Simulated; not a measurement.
# NaWO3, pressure series

Take NaWO$_{3}$ in the cubic perovskite structure (space group Pm-3m, No. 221; a = 3.875 Å) as the base.

Cell and atoms are relaxed at each pressure.

Computed with PBEsol/PAW, spin-orbit coupling left out.

Notes on the quantities. enthalpy: H = E + PV relative to the base's energy.

```json
[
 {"case": "base", "enthalpy": "–", "density": "7.27 g/cm³", "shortest interatomic distance": "1.937 Å"},
 {"case": "pressure −2 GPa", "enthalpy": "-0.15 eV/atom", "density": "7.21 g/cm³", "shortest interatomic distance": "1.943 Å"},
 {"case": "pressure −1 GPa", "enthalpy": "-0.07 eV/atom", "density": "7.24 g/cm³", "shortest interatomic distance": "1.940 Å"},
 {"case": "pressure 0.3 GPa", "enthalpy": "+0.02 eV/atom", "density": "7.28 g/cm³", "shortest interatomic distance": "1.937 Å"},
 {"case": "pressure 0.7 GPa", "enthalpy": "+0.05 eV/atom", "density": "7.30 g/cm³", "shortest interatomic distance": "1.935 Å"},
 {"case": "pressure 1.5 GPa", "enthalpy": "+0.11 eV/atom", "density": "7.32 g/cm³", "shortest interatomic distance": "1.933 Å"},
 {"case": "pressure 3 GPa", "enthalpy": "+0.22 eV/atom", "density": "7.37 g/cm³", "shortest interatomic distance": "1.929 Å"},
 {"case": "pressure 5 GPa", "enthalpy": "+0.36 eV/atom", "density": "7.43 g/cm³", "shortest interatomic distance": "1.924 Å"},
 {"case": "pressure 7.5 GPa", "enthalpy": "+0.54 eV/atom", "density": "7.50 g/cm³", "shortest interatomic distance": "1.917 Å"},
 {"case": "pressure 10 GPa", "enthalpy": "+0.71 eV/atom", "density": "7.58 g/cm³", "shortest interatomic distance": "1.911 Å"}
]
```

Load acts through the strain it causes; cell and atoms are relaxed under it. No phonon test of stability was made. Competing high-pressure phases were not computed. No Hubbard U is applied, and correlation can decide whether such a compound is a metal. All final runs are without spin polarisation. An odd electron count without spin: NaWO3. Many cubic perovskites are stable only at high temperature; tilts and polar distortions were not tested.
